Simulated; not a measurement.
Consider a (001) superlattice of 6 double layers of InSb and 6 of CdTe (both in the zinc blende type), in-plane lattice that of CdTe; at each interface one plane holds the two cations half and half, in a 2x1 pattern; the cell holds Cd12In12Sb12Te12.

Method: PBE (plane waves to 420 eV, PAW). Spin–orbit coupling is left out; with elements this heavy it can move edges by tenths of an eV. Its k-point mesh 4×7×1, Fermi–Dirac width 0.01 eV.

Question: Predict its period and gap.

Answer: 
* **period**: 39.84 Å
* **in-plane lattice vector**: 9.360 Å
* **PBE gap of the superlattice over the mesh and listed points off it**: under 0.05 eV
